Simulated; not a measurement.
A structure of rock-salt TaC (1 1 1) on rock-salt MgO (1 1 1) (film strained to the substrate, started from cuts of the bulks and a machine-learned relaxation; slabs Mg5O6 and C4Ta4, which can lie off the formulas) off equilibrium:

```yaml
crystal:
  lattice:
    - [3.00776, 0.00000, 0.05013]
    - [1.50388, 2.60480, 0.09660]
    - [0.41596, 1.55378, 24.78468]
  atoms:
    - { symbol: Mg, position: [0.62056, 0.19855, 0.08581] }
    - { symbol: Mg, position: [0.97017, 0.45516, 0.18545] }
    - { symbol: Mg, position: [0.31816, 0.70634, 0.28499] }
    - { symbol: Mg, position: [0.66301, 0.95475, 0.38441] }
    - { symbol: Mg, position: [0.00803, 0.20015, 0.48401] }
    - { symbol: O, position: [0.93758, 0.56063, 0.03921] }
    - { symbol: O, position: [0.29470, 0.82673, 0.13709] }
    - { symbol: O, position: [0.64515, 0.08045, 0.23601] }
    - { symbol: O, position: [0.99086, 0.32985, 0.33548] }
    - { symbol: O, position: [0.33515, 0.57842, 0.43469] }
    - { symbol: O, position: [0.68252, 0.82845, 0.52827] }
    - { symbol: C, position: [0.65625, 0.72992, 0.58163] }
    - { symbol: C, position: [0.00936, 0.96993, 0.69290] }
    - { symbol: C, position: [0.35901, 0.20905, 0.80483] }
    - { symbol: C, position: [0.70821, 0.45055, 0.91775] }
    - { symbol: Ta, position: [0.33639, 0.35381, 0.63760] }
    - { symbol: Ta, position: [0.68379, 0.58889, 0.74731] }
    - { symbol: Ta, position: [0.03347, 0.83257, 0.85885] }
    - { symbol: Ta, position: [0.38329, 0.07648, 0.96704] }
```

Calculation: PBE (plane waves to 420 eV, PAW). Spin–orbit coupling is left out; the runs are not spin-polarised. Its k-point mesh 12×12×1, Fermi–Dirac width 0.05 eV.

What forces act on the atoms (eV/Å, in the order given), and what is the pressure?


| atom | Fx | Fy | Fz |
|---|---|---|---|
| Mg1 | -0.051 | -0.022 | 0.348 |
| Mg2 | -0.024 | -0.024 | 0.242 |
| Mg3 | -0.012 | -0.013 | 0.096 |
| Mg4 | -0.002 | -0.005 | 0.046 |
| Mg5 | -0.001 | -0.011 | -0.059 |
| O6 | 0.014 | 0.036 | -0.769 |
| O7 | 0.007 | -0.004 | -0.375 |
| O8 | -0.024 | -0.006 | -0.111 |
| O9 | -0.007 | 0.001 | -0.114 |
| O10 | -0.024 | -0.038 | -0.059 |
| O11 | -0.273 | -0.156 | -0.952 |
| C12 | -0.303 | -0.231 | 0.215 |
| C13 | 0.092 | 0.086 | -0.552 |
| C14 | 0.034 | 0.066 | -0.495 |
| C15 | -0.235 | -0.154 | -0.703 |
| Ta16 | 0.608 | 0.405 | 1.874 |
| Ta17 | -0.091 | -0.057 | 0.423 |
| Ta18 | -0.057 | -0.061 | 0.926 |
| Ta19 | 0.347 | 0.188 | 0.020 |

Pressure: 6.24 GPa.
